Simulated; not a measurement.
Run on BaTiO3 (Pm-3m, the cubic high-temperature phase, with the ions held on their ideal sites; 5 atoms in the cell): dielectric-response calculation.

Level of theory: PBE (plane waves, PAW).

```
CELL_PARAMETERS angstrom
      4.01200     0.00000     0.00000
      0.00000     4.01200     0.00000
      0.00000     0.00000     4.01200
ATOMIC_POSITIONS crystal
  Ba 0.00000 0.00000 0.00000
  Ti 0.50000 0.50000 0.50000
  O  0.50000 0.00000 0.50000
  O  0.00000 0.50000 0.50000
  O  0.50000 0.50000 0.00000
```

Reference input (self-consistent single point, DFT, PBE, plane waves, default PAW files): basis.ecutwfc = 420 eV; kpoints.mp_grid.grid = 6 6 6; hamiltonian.xc = pbe; hamiltonian.pseudopotentials = {kind: paw} (the program's default PAW files); scf.occupations.method = fermi_dirac; scf.occupations.width = 0.01 eV. This run's input differs from it in these lines:

Input:
```diff
@@ -13,3 +13,3 @@
 basis:
-  ecutwfc: 420.0
+  ecutwfc: 545.0
 kpoints:
@@ -23,8 +23,4 @@
   occupations:
-    method: fermi_dirac
-    width: 0.01
-output:
-  forces: true
-  eigenvalues: true
-  stress: true
+    method: fixed
+dielectric: {}
```

Output, abridged:

```
SCF iter   1: F=—  HF=-10159.582168 eV  |F-HF|=—  |Δ(HF+E_count)|=         —  Δρ=1.69e-3  dr2=7.15e-4  ethr=1.77e-3  ⟨swp⟩=4.3  Hψ=4216  notcnv=0  defer=84
all-band conjugate gradients solve this SCF's bands
preconditioner: auto → Resta (q_TF=auto, 2.519 Å⁻¹)
SCF iter   2: F=—  HF=-10159.582334 eV  |F-HF|=—  |Δ(HF+E_count)|=   1.66e-4  Δρ=9.03e-4  dr2=1.64e-4  ethr=1.79e-6  ⟨swp⟩=2.1  Hψ=1770  notcnv=0  defer=110
   [... lines left out ...]
SCF iter   6: F=—  HF=-10159.582429 eV  |F-HF|=—  |Δ(HF+E_count)|=   1.88e-7  Δρ=5.24e-6  dr2=1.62e-8  ethr=7.24e-10  ⟨swp⟩=2.0  Hψ=1563  notcnv=0  defer=40
SCF iter   7: F=—  HF=-10159.582429 eV  |F-HF|=—  |Δ(HF+E_count)|=   7.96e-9  Δρ=6.90e-7  dr2=3.96e-10  ethr=4.05e-11  ⟨swp⟩=2.2  Hψ=1433  notcnv=0  defer=40
SCF iter   8: F=—  HF=-10159.582429 eV  |F-HF|=—  |Δ(HF+E_count)|=  4.11e-10  Δρ=3.46e-7  dr2=1.05e-10  ethr=1.00e-12  ⟨swp⟩=8.2  Hψ=3897  notcnv=0
SCF iter   9: F=-10159.582429 eV  HF=-10159.582429 eV  |F-HF|=1.82e-12  |Δ(HF+E_count)|=    0.00e0  Δρ=4.00e-8  dr2=1.55e-12  ethr=1.00e-12  ⟨swp⟩=2.0  Hψ=1943  notcnv=0
SCF 1 converged in 9 iterations: F = -10159.582429 eV  dr2 = 1.55e-12
DFPT response loops at Γ: preconditioner auto → none (the input reference at scf.mixing.eps_inf says where Resta's filter doesn't serve); β = 0.50 …
── the response to a field inside a basis, on 8×8×8 k-points: an SCF that follows is theirs, and a resumed run solves both again ──
Crystal: 5 atoms, lattice volume = 64.578 Å³
Bands: 21, of which v1, the nominal top of the filled ones, is band 20 counted from 1 (19 counted from 0)
k-points: 20 of 512
Initial density: handed on by an earlier stage of this run
Initial wavefunctions: pseudopotential atomic-orbital guess (no wavefunctions were taken with the density)
Eigensolver: Dense (20 Hₖ)
   [... lines left out ...]
Free energy (F): -10159.582429 eV
Fermi energy:    10.204224 eV
   [... lines left out ...]
         0.00000    0.00000   -2.14103
    site 4:
        -2.14103   -0.00000    0.00000
        -0.00000   -2.14103    0.00000
         0.00000    0.00000   -5.85926
  Z* charge neutrality: 4.224e-3 e pre-enforcement
  solved inside a basis spanned on kpoints, on 8×8×8 k-points, its susceptibility summed on 10×10×10: ε∞ is read to err by 2.1e-2, Z* by 3.1e-2 e (field_mesh …
```

The first SCF converged in 9 iterations; with the second one, on the response's denser mesh, the run took 13 in all. 

Summary of the result:
| Quantity | Value |
|---|---|
| Free energy E − TS (on the zero of these files) | -10159.5824 eV |
| Top of the valence band (on the code's own zero) | 10.20 eV |
| Gap on the k-point mesh | 1.79 eV |
| ε∞, ions clamped, solved on 8×8×8 k-points and summed on 10×10×10 (xx, yy, zz) | 6.70, 6.70, 6.70 |
| Born charges, solved on 8×8×8 k-points (mean of the diagonal, e) | Ba 2.76, Ti 7.38, O -3.38, O -3.38, O -3.38 |

The starting cell has typed, rounded lattice constants, without a prior relaxation at this level. Its lattice was rescaled by up to half a per cent.

Cost on one core of a shared machine: roughly 50 s.
